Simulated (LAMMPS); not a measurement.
Simulation of a melt of CdTe (zinc blende) with 50 % of Te sites Se, 64 atoms, cooled from 1990 K to 300 K at 1e+13 K/s, at zero pressure.

All values are model results, not measurements: classical MD, pair style bop, file CdTeSe.bop.table, run in LAMMPS.

| frequency (THz) | spectral density (1/THz), total | spectral density (1/THz), Cd | spectral density (1/THz), Se | spectral density (1/THz), Te |
|---|---|---|---|---|
| 0.04800 | 0.0003 | 0.0002 | 0.0001 | 0.0001 |
| 0.2400 | 0.0055 | 0.0027 | 0.0008 | 0.0020 |
| 0.4320 | 0.0186 | 0.0087 | 0.0024 | 0.0075 |
| 0.6240 | 0.0397 | 0.0186 | 0.0050 | 0.0161 |
| 0.8160 | 0.0694 | 0.0338 | 0.0093 | 0.0263 |
| 1.008 | 0.1101 | 0.0560 | 0.0157 | 0.0385 |
| 1.200 | 0.1602 | 0.0834 | 0.0232 | 0.0536 |
| 1.392 | 0.2047 | 0.1080 | 0.0298 | 0.0669 |
| 1.584 | 0.2234 | 0.1195 | 0.0340 | 0.0698 |
| 1.776 | 0.2144 | 0.1170 | 0.0359 | 0.0615 |
| 1.968 | 0.1967 | 0.1105 | 0.0364 | 0.0499 |
| 2.160 | 0.1891 | 0.1099 | 0.0362 | 0.0430 |
| 2.352 | 0.1855 | 0.1109 | 0.0348 | 0.0398 |
| 2.544 | 0.1671 | 0.1017 | 0.0305 | 0.0349 |
| 2.736 | 0.1353 | 0.0837 | 0.0235 | 0.0282 |
| 2.928 | 0.1140 | 0.0726 | 0.0172 | 0.0242 |
| 3.120 | 0.1173 | 0.0781 | 0.0143 | 0.0249 |
| 3.312 | 0.1338 | 0.0926 | 0.0141 | 0.0271 |
| 3.504 | 0.1425 | 0.1014 | 0.0143 | 0.0269 |
| 3.696 | 0.1382 | 0.0988 | 0.0142 | 0.0251 |
| 3.887 | 0.1283 | 0.0887 | 0.0141 | 0.0256 |
| 4.079 | 0.1179 | 0.0760 | 0.0133 | 0.0286 |
| 4.271 | 0.1121 | 0.0665 | 0.0122 | 0.0334 |
| 4.463 | 0.1217 | 0.0656 | 0.0128 | 0.0433 |
| 4.655 | 0.1502 | 0.0737 | 0.0163 | 0.0602 |
| 4.847 | 0.1785 | 0.0816 | 0.0217 | 0.0752 |
| 5.039 | 0.1820 | 0.0802 | 0.0267 | 0.0750 |
| 5.231 | 0.1608 | 0.0701 | 0.0309 | 0.0598 |
| 5.423 | 0.1367 | 0.0592 | 0.0359 | 0.0417 |
| 5.615 | 0.1300 | 0.0541 | 0.0451 | 0.0309 |
| 5.807 | 0.1411 | 0.0542 | 0.0605 | 0.0264 |
| 5.999 | 0.1570 | 0.0554 | 0.0791 | 0.0225 |
| 6.191 | 0.1660 | 0.0549 | 0.0941 | 0.0170 |
| 6.383 | 0.1651 | 0.0531 | 0.1008 | 0.0111 |
| 6.575 | 0.1566 | 0.0506 | 0.0991 | 0.0069 |
| 6.767 | 0.1391 | 0.0453 | 0.0886 | 0.0052 |
| 6.959 | 0.1096 | 0.0353 | 0.0697 | 0.0047 |
| 7.151 | 0.0725 | 0.0227 | 0.0461 | 0.0037 |
| 7.343 | 0.0408 | 0.0125 | 0.0259 | 0.0024 |
| 7.535 | 0.0218 | 0.0067 | 0.0134 | 0.0016 |
| 7.727 | 0.0125 | 0.0040 | 0.0071 | 0.0014 |
| 7.919 | 0.0073 | 0.0023 | 0.0038 | 0.0012 |
| 8.111 | 0.0042 | 0.0014 | 0.0019 | 0.0009 |
| 8.303 | 0.0029 | 0.0010 | 0.0012 | 0.0007 |
| 8.495 | 0.0025 | 0.0008 | 0.0011 | 0.0007 |
| 8.687 | 0.0023 | 0.0007 | 0.0009 | 0.0007 |
| 8.879 | 0.0021 | 0.0006 | 0.0008 | 0.0007 |
| 9.071 | 0.0019 | 0.0005 | 0.0007 | 0.0006 |
| 9.263 | 0.0018 | 0.0005 | 0.0007 | 0.0005 |
| 9.455 | 0.0017 | 0.0005 | 0.0007 | 0.0004 |

Read from the full data:
- state found: disordered solid (quenched from the melt, not recrystallised to zinc blende)
- mean frequency of the velocity spectrum: 3.9 THz
